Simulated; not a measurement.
A working input for HfMg6Mn (Amm2, 8 atoms in the cell) (DFT, PBEsol, plane waves, PAW files made with PBE):

Input:
```yaml
# HfMg6Mn
crystal:
  lattice:
    - [4.987430, 0.000000, 0.000000]
    - [0.000000, 3.068195, 5.540155]
    - [0.000000, -3.068195, 5.540155]
  atoms:
    - { symbol: Mg, position_ang: [2.493715, 1.550543, 4.660711] }
    - { symbol: Mg, position_ang: [2.493715, -1.550543, 4.660711] }
    - { symbol: Mg, position_ang: [0.000000, 1.552445, 6.499488] }
    - { symbol: Mg, position_ang: [0.000000, -1.552445, 6.499488] }
    - { symbol: Mg, position_ang: [0.000000, 0.000000, 3.572181] }
    - { symbol: Mg, position_ang: [0.000000, -0.000000, 9.199317] }
    - { symbol: Hf, position_ang: [2.493715, -0.000000, 7.450622], spin: 1.0 }
    - { symbol: Mn, position_ang: [2.493715, -0.000000, 1.778944], spin: 4.0 }
kpoints:
  mp_grid:
    grid: [4, 3, 3]
hamiltonian:
  xc: pbesol
  pseudopotentials:
    paw: { folder: ./paw }
    kind: paw
magnetization:
  spin_polarized: true
scf:
  occupations:
    method: cold
    width: 0.272
output:
  forces: true
  eigenvalues: true
  stress: true
```

The run converged in 18 iterations: free energy E − TS (on the zero of these files) -30937.9875 eV; Fermi level (on the code's own zero) 8.06 eV; pressure -1.57 GPa; largest force (vector length) 0.091 eV/Å; size of the cell's spin moment 3.27 μB. Each of these slips is then made, one at a time:

(1)
```diff
-    width: 0.272
+    width: 2.0
```

(2)
```diff
+  max_iter: 40
+  convergence:
+    dr2_threshold: 1.0e-22 eV
```

**Question.** Predict the outcome of each change.

**Answer.** 
(1) A smearing width that is far too large. The run converged in 44 iterations without an error; against the sound input the free energy falls by 50.6 meV/atom, the pressure goes from -1.57 to -0.82 GPa, the largest force goes from 0.091 to 0.161 eV/Å and the size of the net moment goes from 0.41 to 0.46 μB/atom.

(2) A threshold far tighter than needed, beside a limit on iterations. The run ended unconverged after 40 iterations.
```
did not converge after 40 iterations: magnetization_residual = 7.76e-16 (threshold 1.00e-22), under the density mixer `msr1`, which `scf.mixing.algorithm: auto` chose by the deck's other keys (type `scf.mixing.algorithm: msr1` to keep it); raise `scf.max_iter`, which need not help a stalled SCF, or adjust the mixing (`scf.mixing`) or, under a smear [...]
```

The starting cell comes from a database of computed structures (which also holds hypothetical and non-ambient phases and stackings), without a prior relaxation at this level. With one magnetic atom in the cell only a parallel order is possible. The program warned that a starting moment was not kept. The program's pressure includes its estimate of the finite-basis (Pulay) stress. Without a gap this mesh is coarse (it stands for a supercell whose shortest vector is 18 Å).

Left out of this page: 1 run of the series stopped by limits of time or memory; 4 runs of the series outside the window shown, repeating another row's setting, or not comparable.
